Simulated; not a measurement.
Cells marked so need not be the phases stable at ambient conditions, and some may be hypothetical.

No gap correction and no spin-orbit coupling; mid-gap values are interpolated between computed energies.

A. Nb3SBr7 (P3m1, not sure to be the ambient phase, 11 atoms a cell, 24.8 Å³ an atom), along the normal of (001)
B. AuBr (I4_1/amd, not sure to be the ambient phase, 8 atoms a cell, 28.0 Å³ an atom), along the normal of (101)
C. Ba₃In₂O₅F₂ (I4/mmm, not sure to be the ambient phase, 12 atoms a cell, 17.4 Å³ an atom, -4 GPa at this level), along the normal of (110)
D. PbS (P4/nmm, not sure to be the ambient phase, 4 atoms a cell, 26.1 Å³ an atom, a slightly distorted rocksalt structure), along a short axis of the tetragonal cell, which is the normal of (110) in the axes of the rocksalt cube

Put the candidates in order of mid-gap decay constant of the slowest evanescent state, highest first, for r2SCAN.

A (0.26 1/Å), C (0.22 1/Å), B (0.17 1/Å), D (0.08 1/Å)
